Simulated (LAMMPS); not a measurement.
System: a symmetric tilt boundary about [001] in Al (fcc), boundary plane (11 4 0) of one grain on (11 -4 0) of the other.

Method: classical force field (static), pair style eam/alloy, file AlCu.eam.alloy; code LAMMPS.

```yaml
boundary energy (lowest found): 0.464 J/m²
excess_volume: 0.36 Å
"Σ": 137
rotation_about_the_axis: 39.97 °
disorientation (full cubic symmetry): 39.97 °
largest_excess_energy_of_an_atom: 0.22 eV
lattice constant at 0 K: 4.050 Å
cost: very roughly 120 core-seconds
```

Potential: file AlCu.eam.alloy of the LAMMPS distribution; its header cites Cai and Ye, Phys Rev B, 54, 8398-8410 (1996).
